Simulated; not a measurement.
# SrVO3 under a change: uniaxial strain ε_zz = +5.14 %

The reference is SrVO3 in the cubic perovskite structure (space group Pm-3m, No. 221; a = 3.841 Å; ferromagnetic). Axes: x, y, z lie along the cube axes.

Modification: uniaxial strain ε_zz = +5.14 %, all other strain components held at zero, cell fixed. Symmetry holds every atom at its ideal site, so the forces vanish and a shift of V off the centre of its octahedron was not tried.

Calculations: r2SCAN (plane waves to 500 eV, PAW, no SOC). Γ-centred 12×12×12 mesh, Fermi–Dirac width 0.05 eV.

Space group: P4/mmm (No. 123) (base Pm-3m (No. 221))
Energy relative to the base (free energy F): +25 meV/atom
Pressure (mean of the normal stresses, compression positive): -8.2 GPa (base 0.0 GPa)
Band gap: zero (base zero)
Magnetic state: ferromagnetic (base ferromagnetic)
Largest site moment: 0.84 μB (base 0.82 μB)
Stress (xx, yy, zz, yz, xz, xy; compression positive): (-6.0, -6.0, -12.5, 0.0, 0.0, 0.0) GPa (rough)

Cost of the whole job for the changed cell (relaxation, final SCF and bands): about 2.2 core-minutes (a rough figure).

The magnetic state is the one reached from the starting moments; real SrVO3 is a paramagnetic metal without magnetic order, so the ferromagnetism here belongs to the calculation. Without a gap, meshes like the base's 12×12×12 leave anisotropic stresses uncertain by several tenths of a GPa, and small strain energies with them. No phonon test of stability was made. No Hubbard U is applied, and correlation can decide whether such a compound is a metal.

The program is a quantum-chemistry and plane-wave code.
